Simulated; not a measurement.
MgSe (Fm-3m), the program with PBEsol with spin-orbit coupling, rigid bands: band gap 1.64 eV, N_c = 1.26e19 cm⁻³ and N_v = 4.92e19 cm⁻³ at 300 K, conductivity masses of 0.294 mₑ (electrons) and 0.952 mₑ (holes). Take k_BT = 0.02585 eV.

Task: What built-in voltage has an abrupt junction with N_A = 1e16 and N_D = 1e17 cm⁻³, all dopants ionised?

Result: V_bi = E_g/e − (k_BT/e) ln(N_c N_v/(N_A N_D)) = 1.64 − 0.02585 × 13.34 = 1.30 V. It follows the computed gap one for one.

Task: A film of it is 3 nm thick. Estimate the confinement energies in an infinite well.

Result: ħ²π²/(2m t²) = 0.376 eV·nm²/(m/mₑ × t²) gives 142 meV for electrons and 43.9 meV for holes, so the gap would widen to about 1.83 eV. Finite barriers and nonparabolic bands lower this, and with several valleys or bands the heaviest mass along the normal sets the lowest level, not this average.

Task: What thermal injection velocity √(2k_BT/πm) limits a ballistic channel?

Result: 9.92e6 cm/s for electrons and 5.51e6 cm/s for holes, a ratio of √(m_h/m_e) = 1.80, for dilute carriers.

Rigid, parabolic bands with the computed gap; masses take one relaxation time for all states.
